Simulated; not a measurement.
For Si3Ru2 (Pbcn, No. 60), LDA (plane waves, PAW) gives:

equilibrium volume per atom: 13.37 Å³/atom
cohesive energy: 7.38 eV/atom
band gap: 0.53 eV

Problem. What does r²SCAN+rVV10 (plane waves, PAW) give for the same quantities?

Solution. 
- equilibrium volume per atom: 13.65 Å³/atom (increases by 2.1 %)
- cohesive energy: 6.20 eV/atom (shrinks by 1.18 eV/atom)
- band gap: 0.66 eV (increases by 0.13 eV)

Changes are worked out from the printed values.

Unless a cell is named, each level is at its own relaxed cell.

Levels without +SOC have no spin–orbit coupling; where heavier elements are present it shifts gaps, mostly down, and can invert bands. Density-functional gaps are differences of (generalised) Kohn–Sham levels.

Caveats: the relaxation could not lower the start's symmetry, so the cell can be a saddle point above a distorted one (LDA, r²SCAN+rVV10). The program's density-functional and Hartree–Fock values are scalar-relativistic unless marked +SOC, with PAW data made under PBE.
